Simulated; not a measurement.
The parent structure is MgSe in the rock salt structure (space group Fm-3m, No. 225; a = 5.450 Å). Axes: x, y, z lie along the cube axes.

Now apply this change: uniaxial strain ε_yy = −5.68 %, all other strain components held at zero; the atoms relax in the strained cell.

Levels (PAW): PBEsol (420 eV, scalar-relativistic without spin-orbit coupling); PBEsol+SOC (420 eV, with spin-orbit coupling).

The geometry is relaxed with PBEsol.

| Property | Result |
|---|---|
| PBEsol valence-band top at Γ | 0.00, 0.00, -0.32 eV |
| PBEsol lowest conduction level above the VBM at special points | M 1.61 eV; X 1.90 eV; S₀ 2.57 eV; S 2.57 eV |

Task: How does going to PBEsol+SOC change the hole mass, valence-band top at Γ and lowest conduction level above the VBM at special points?

Result: The hole mass is 0.63 mₑ along y, 0.26 mₑ across (at Γ); the valence-band top at Γ (three highest Kramers pairs, from the VBM) changes from 0.00, 0.00, -0.32 eV to 0.00, -0.16, -0.60 eV; the lowest conduction level above the VBM at special points goes from M 1.61 eV; X 1.90 eV; S₀ 2.57 eV; S 2.57 eV to M 1.47 eV; X 1.75 eV; S₀ 2.42 eV; S 2.42 eV.

Single points use the geometry relaxed with PBEsol. Differences between runs with and without spin-orbit coupling are approximate. The levels and masses belong to the bands next to the band gap. Masses are band curvatures over ±0.01 Å⁻¹ around the edge. Whether these cells are dynamically stable was not tested. Labels are those of the standard path for the cell's own space group.
